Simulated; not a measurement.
```xyz
28
Lattice="4.3996 0.0000 0.0000 0.0000 6.2011 0.0000 0.0000 0.0000 32.8152" Properties=species:S:1:pos:R:3 pbc="T T T"
Sn     0.0000    -0.0626     0.0047
Sn     2.1998     1.6615    -0.1275
Sn     2.1998     2.9463     2.4124
Sn     0.0000     4.6716     2.4529
Sn     0.0000    -0.1266     4.9315
Sn     2.1998     1.5941     4.9216
Sn     2.1998     2.9689     7.4221
Sn     0.0000     4.6885     7.4221
Sn     0.0000    -0.1266     9.9127
Sn     2.1998     1.5941     9.9226
Sn     2.1998     2.9463    12.4317
Sn     0.0000     4.6716    12.3913
Sn     0.0000    -0.0626    14.8395
Sn     2.1998     1.6615    14.9717
Ga     2.1998     3.1159    17.2076
Sb     0.0000     4.6437    17.2828
Ga     0.0000     0.0556    19.4426
Sb     2.1998     1.5924    19.4236
Ga     2.1998     3.1371    21.6285
Sb     0.0000     4.6864    21.6290
Ga     0.0000     0.0364    23.8297
Sb     2.1998     1.5868    23.8297
Ga     2.1998     3.1371    26.0309
Sb     0.0000     4.6864    26.0303
Ga     0.0000     0.0556    28.2168
Sb     2.1998     1.5924    28.2358
Ga     2.1998     3.1159    30.4518
Sb     0.0000     4.6437    30.3765
```

Level of theory: PBE (plane waves to 420 eV, PAW). Scalar-relativistic, without spin–orbit coupling; with elements this heavy it can move edges by tenths of an eV. Its k-point mesh 7×5×1, Fermi–Dirac width 0.01 eV.

### Question
This cell holds two materials in layers. Name them, and give its gap.

### Answer
A (110) superlattice of 7 layers of Sn and 7 of GaSb (Sn in the diamond type, GaSb in the zinc blende type), in-plane lattice that of GaSb; the cell holds Sn14Ga7Sb7; the substrate's cell, relaxed on its own mesh, departs from cubic by 0.3 %.
The strain of bulk Sn held on this lattice, in plane and along the normal comes out as -6.55 and -6.87 %, then +6.53 % and the PBE gap of the superlattice over the mesh and listed points off it is closed, bands overlapping by 0.7 eV.
